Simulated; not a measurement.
**Response to strain in GeO2**

Start from GeO₂ in the rutile structure (space group P4_2/mnm, No. 136; a = 4.428 Å, c = 2.884 Å). Axes: x, y, z lie along a, b, c of the conventional cell.

Strains are applied to the cell and any free atomic positions relax; under biaxial strain the out-of-plane vector relaxes too; under stress the whole cell relaxes.

All numbers come from PBEsol, spin-orbit coupling left out.

Base values:

- Band gap: 1.57 eV

### Question
The aim is a band gap between 3.79 eV and 4.11 eV. Which of these changes reaches it?
(A) biaxial strain +1.46 %, plane normal [001], relaxed out of plane
(B) uniaxial strain ε_yy = +4.68 %
(C) uniaxial stress, 5 GPa compression along z
(D) isotropic strain −5.42 %
(E) strain tensor (xx, yy, zz, yz, xz, xy) = (−2.33, +1.44, +0.95, −0.53, +2.14, +1.23) %

### Answer
D, isotropic strain −5.42 %. It gives 4.02 eV; uniaxial strain ε_yy = +4.68 % gives 1.23 eV; biaxial strain +1.46 %, plane normal [001], relaxed out of plane gives 1.45 eV; strain tensor (xx, yy, zz, yz, xz, xy) = (−2.33, +1.44, +0.95, −0.53, +2.14, +1.23) % gives 1.56 eV; uniaxial stress, 5 GPa compression along z gives 1.69 eV. Changes not listed may reach it too

Stability under load was not tested beyond the relaxation.
